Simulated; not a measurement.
## Worked example: self-consistent single point of CaF2 (P1, 3 atoms in the cell) in the unnamed code

Method of the run: HSE06, PAW files made with PBE (plane waves; the unnamed code).

Input as run:

Unnamed-code input:
```yaml
# CaF2
crystal:
  lattice:
    - [0.000000, 2.758025, 2.758025]
    - [2.758025, 0.000000, 2.758025]
    - [2.758025, 2.758025, 0.000000]
  atoms:
    - { symbol: Ca, position: [0.006505, 0.009619, 0.010903] }
    - { symbol: F, position: [0.765791, 0.729622, 0.742964] }
    - { symbol: F, position: [0.227705, 0.260759, 0.246133] }
basis:
  ecutwfc: 30.9 Ry
kpoints:
  mp_grid: { grid: [4, 4, 4], shift: [0.5, 0.5, 0.5] }
hamiltonian:
  xc: hse06
  pseudopotentials: { paw: { folder: ./paw }, kind: paw }
scf:
  occupations: { method: gaussian, width: 0.0015 Ry }
output:
  forces: true
  eigenvalues: true
  stress: true
```

Log, with long lists cut:

```
WARN output.stress: scf.convergence.dr2_threshold = 1e-7 eV (the SCF's general default) is looser than the 3e-10 eV advised for a printed stress (1e-10 eV for …
WARN output.stress: scf.exx.energy_threshold = 1e-6 eV is looser than the 3e-8 eV advised for a stress under a hybrid functional (1e-8 eV for each atom of the …
WARN dft: RAYON_NUM_THREADS=1 ignored (pool sized by the plan → 1); use --threads N
Pseudopotentials: kind: paw
Pseudopotential: Ca, paw, valence charge 10
Pseudopotential: F, paw, valence charge 7
Crystal: 3 atoms, lattice volume = 41.959 Å³
Basis set: ecut = 420.4159175005146 eV, 869 PW (Γ), exchange–correlation on 54×54×54 points (8 copies of the dense FFT grid, shifted against one another)
Bands: 16, of which v1, the nominal top of the filled ones, is band 12 counted from 1 (11 counted from 0)
Symmetry: 1 space group operations
Space group: P1 (ITA 1), of the structure as read, at distance tolerance 3.5e-5 Å
k-points: 32 of 64 (time reversal used)
PAW frozen core: Ca, regenerated for the run's functional, and the local potential with it
PAW frozen core: F, regenerated for the run's functional, and the local potential with it
Initial density: superposition of atomic densities (chi_scale 0.1, normalization cell, long waves kept (reshape's long-wave potential 0.00 eV rms))
Initial wavefunctions: pseudopotential atomic-orbital guess
Eigensolver: davidson
Functional: x = pbe(κ = 0.804, μ = 0.2195149727645171), c = pbe(β = 0.06672455060314922), warm-up for x = pbe(κ = 0.804, μ = 0.2195149727645171) + 0.25 (exact − pbe) at short range (hse, ω = 0.20786987370883472 Å⁻¹), c = pbe(β = [...]
   [... inner SCF lines left out ...]
SCF 1 stopped early in 4 iterations: F = -3439.757240 eV  dr2 = 2.64e-3
Functional: x = pbe(κ = 0.804, μ = 0.2195149727645171) + 0.25 (exact − pbe) at short range (hse, ω = 0.20786987370883472 Å⁻¹), c = pbe(β = 0.06672455060314922); HSE06 as pw.x's `hse` composes it (authors' and Libxc's form: `xc: wpbeh`)
Exchange kernel: α = 0.2500, screened, ω = 0.2079 Å⁻¹, Wigner–Seitz truncation, v(0) = 1023.0880 eV·Å³, q-mesh 4×4×4, nearest image of the exchange supercell L = 15.60 Å, pair-density grid 18×18×18, without the augmentation charges, whose exchange [...]
SCF 2 stopped early in 6 iterations: F = -3440.299269 eV  dr2 = 5.15e-7
hybrid outer 1: dexx = +9.765e-3 eV, tail = 1.61e-5 eV
Exchange kernel: α = 0.2500, screened, ω = 0.2079 Å⁻¹, Wigner–Seitz truncation, v(0) = 1023.0880 eV·Å³, q-mesh 4×4×4, nearest image of the exchange supercell L = 15.60 Å, pair-density grid 18×18×18, without the augmentation charges, whose exchange [...]
SCF 3 converged in 5 iterations: F = -3440.299419 eV  dr2 = 8.18e-10
hybrid outer 2: dexx = +2.460e-7 eV, tail = 7.73e-9 eV, Δε = 8.74e-4 eV (about 2.05e-5 eV left of the loop's levels), ΔF = 5.43e-3 eV/Å (tail 5.54e-4)
hybrid SCF converged: 2 outer / 11 inner (+4 warm-up), last move |dexx| = 2.46e-7 eV, tail = 7.73e-9 eV
Stability not checked (fock_operator)
Free energy (F): -3440.299419 eV
Frozen-core exchange: fock
Harris-Foulkes:  -3440.299419 eV  (|F-HF|=6.84e-10)
Internal energy: -3440.299419 eV  (E = F + TS)
E sigma→0 (E₀):  -3440.299419 eV
Fermi energy:    6.175947 eV
--- Per-component energies (eV) ---
  E_band       = -246.189191
  E_kinetic    = 654.771887
  E_local      = -1832.940135  (includes V_loc(G=0)·N_el)
  E_nonlocal   = 261.077148
  E_hartree    = 652.213408
  E_xc         = -227.100657
  E_vxc        = -284.734427  (∫ρ·V_xc dr)
  E_exx        = -82.364026  (= α·E_x^exact, valence–valence)
  E_paw        = -1251.231205  (= ΣΔE_a)
  E_vpaw       = -184.063335  (= ΣTr[D̂ρ^β])
  E_aug_tail   = 0.001383  (compensation charges beyond the density's cutoff)
  E_ewald      = -1614.514599
  E_core_change = -0.212621  (= ΣΔE_core)
  E_smearing   = -0.000000  (= −TS)
  E_closure    = -0.000002  (closes the sum)
  Σ components = -3440.299419   (vs F -3440.299419, Δ=0.00e0)
--- Forces (eV/Å), atoms counted from 1 ---
  atom   1  Ca    -0.39826551    -0.24434134    -0.28529020
  atom   2  F      0.45806529    -0.23656288     0.05351761
  atom   3  F     -0.05977301     0.48092664     0.23177124
  max |Σ_I F_I| component: 2.68e-5 eV/Å
--- Stress (GPa, compression-positive) ---
       -1.057529       0.550006       1.037107
        0.550006      -1.027619      -0.275623
        1.037107      -0.275623      -1.246467
  P = ⅓ Tr σ = -1.1105 GPa (-11.105 kbar)
  The stress holds the Pulay correction. Without it, at fixed plane waves, as pw.x and ABINIT print it: P = -1.2223 GPa
--- Band table (eV; the first three rows and the last of 32) ---
  k-point 0: bands = ["-36.7199", "-20.0615", "-19.3126", "-16.2021", "-16.1953", "-16.1266", "-0.6274", "-0.5656", "-0.4877", "1.0165", "1.0884", "1.1093", "10.9796", "13.1763", "13.2288", "15.0476"]
  k-point 1: bands = ["-36.7024", "-20.1027", "-19.5342", "-16.2264", "-16.1650", "-15.9394", "-0.5173", "-0.1950", "0.0548", "0.3381", "0.6668", "1.1250", "12.3162", "13.2475", "13.4176", "14.6225"]
  k-point 2: bands = ["-36.6922", "-20.0633", "-19.7277", "-16.2492", "-16.1589", "-15.8033", "-0.3195", "-0.2079", "-0.0622", "0.5681", "0.6784", "0.8351", "12.7822", "13.4449", "13.6786", "14.4148"]
  k-point 31: bands = ["-36.6941", "-19.9545", "-19.7761", "-16.2406", "-16.1587", "-15.8917", "-0.4489", "-0.1984", "-0.0389", "0.4712", "0.7226", "0.9198", "12.8658", "13.4551", "13.8304", "14.4807"]
```

The run converged, with 15 iterations in all over 3 SCF loops.

The starting cell comes from a database of computed structures (which also holds hypothetical and non-ambient phases and stackings), without a prior relaxation at this level. Its atoms were displaced at random from the sites of space group no. 225. The unnamed code's pressure includes its estimate of the finite-basis (Pulay) stress. Another mesh or the band path of this cell gives a smaller gap, so this value is not converged in the mesh.
